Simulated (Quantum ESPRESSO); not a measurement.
A self-consistent single point of a (001) slab of LiCl (cut from a parent of space group no. 225; 4 atoms in the cell) with Quantum ESPRESSO.

Method: PBEsol, GBRV 1.5 ultrasoft (PBESOL) pseudopotentials (plane waves; Quantum ESPRESSO).

The change in words: vacuum of 12.6 angstrom (first run: 14 Å); assume_isolated: default → 2D. Reference geometry:
```xyz
4
Lattice="3.6454 0.0000 0.0000 -3.6454 3.6454 0.0000 0.0000 0.0000 16.5777" Properties=species:S:1:pos:R:3 pbc="T T T"
Cl    -1.8227     1.8227     9.5777
Cl     0.0000     0.0000     7.0000
Li     0.0000     0.0000     9.5777
Li    -1.8227     1.8227     7.0000
```

Reference input (self-consistent single point, DFT, PBEsol, plane waves, GBRV 1.5 ultrasoft (PBESOL) pseudopotentials): ecutwfc = 40 Ry; ecutrho = 200 Ry; occupations = smearing; smearing = fd; degauss = 0.0036749 Ry; mixing_mode = local-TF; potentials = {Cl: cl_pbesol_v1.4.uspp.F.UPF, Li: li_pbesol_v1.4.uspp.F.UPF}; K_POINTS = automatic 4 4 1 0 0 0; conv_thr = 1e-10 Ry; mixing_beta = 0.4. This run's input differs from it in these lines:

```diff
@@ -18,2 +18,3 @@
  degauss = 0.0036749,
+ assume_isolated = '2D',
 /
@@ -28,6 +29,6 @@
 ATOMIC_POSITIONS {angstrom}
-Cl   -1.8227160000    1.8227160000    9.5776958200
-Cl    0.0000000000    0.0000000000    6.9999971800
-Li    0.0000000000    0.0000000000    9.5776958200
-Li   -1.8227160000    1.8227160000    6.9999971800
+Cl   -1.8227160000    1.8227160000    1.2888452717
+Cl    0.0000000000    0.0000000000   -1.2888452717
+Li    0.0000000000    0.0000000000    1.2888452717
+Li   -1.8227160000    1.8227160000   -1.2888452717
 K_POINTS {automatic}
@@ -37,3 +38,3 @@
   -1.0000000000     1.0000000000     0.0000000000
-   0.0000000000     0.0000000000     4.5475249573
+   0.0000000000     0.0000000000     4.1573665344
```

Log, with long lists cut:

```
     Self-consistent Calculation

     iteration #  1     ecut=    40.00 Ry     beta= 0.40

     Threshold (ethr) on eigenvalues was too large:
     Diagonalizing with lowered threshold

     negative rho (up, down):  2.992E-02 0.000E+00

     total energy              =     -95.67101639 Ry
     estimated scf accuracy    <       0.04846475 Ry

     iteration #  2     ecut=    40.00 Ry     beta= 0.40

     negative rho (up, down):  2.677E-02 0.000E+00

     total energy              =     -95.65555427 Ry
     estimated scf accuracy    <       0.02842192 Ry

     iteration #  3     ecut=    40.00 Ry     beta= 0.40

     negative rho (up, down):  2.840E-02 0.000E+00

     total energy              =     -95.65870535 Ry
     estimated scf accuracy    <       0.00312614 Ry

   [... 13 blocks of this kind left out ...]

     iteration # 17     ecut=    40.00 Ry     beta= 0.40

     negative rho (up, down):  2.897E-02 0.000E+00

     total energy              =     -95.65843680 Ry
     estimated scf accuracy    <          2.8E-10 Ry

     iteration # 18     ecut=    40.00 Ry     beta= 0.40

     negative rho (up, down):  2.897E-02 0.000E+00
     End of self-consistent calculation

     the Fermi energy is    -3.2248 ev

!    total energy              =     -95.65843680 Ry
     estimated scf accuracy    <          6.7E-11 Ry
     smearing contrib. (-TS)   =       0.00000000 Ry
     internal energy E=F+TS    =     -95.65843680 Ry

     convergence has been achieved in  18 iterations

     negative rho (up, down):  2.897E-02 0.000E+00

     Forces acting on atoms (cartesian axes, Ry/au):

     atom    1 type  1   force =     0.00000000    0.00000000    0.00584449
     atom    2 type  1   force =     0.00000000    0.00000000   -0.00584449
     atom    3 type  2   force =     0.00000000    0.00000000   -0.01448876
     atom    4 type  2   force =     0.00000000    0.00000000    0.01448876

     Total force =     0.022094     Total SCF correction =     0.000012

     negative rho (up, down):  2.897E-02 0.000E+00
          total   stress  (Ry/bohr**3)                   (kbar)     P=      -10.99
  -0.00009692  -0.00000000   0.00000000          -14.26       -0.00        0.00
  -0.00000000  -0.00009692   0.00000000           -0.00      -14.26        0.00
   0.00000000   0.00000000  -0.00003024            0.00        0.00       -4.45

   JOB DONE.
```

The run converged in 18 iterations. Against the reference run the free energy stays essentially unchanged (within 1 meV/atom), the largest force hardly changes (0.372 to 0.373 eV/Å) and the gap on the mesh goes from 5.437 to 5.572 eV. The slab itself is the same in both runs, so this shift of the gap is a numerical effect of the vacuum and the treatment of periodic images; as both changed at once, it can't be put down to either alone.

The starting cell has typed, rounded lattice constants, without a prior relaxation at this level. The slab is cut from that crystal, and its faces are unrelaxed. Its lattice was rescaled by up to half a per cent. Spin polarisation is off, which suits closed-shell LiCl; a gap of a slab can lie between surface states.

Cost on one core of a shared machine: roughly 40 s.
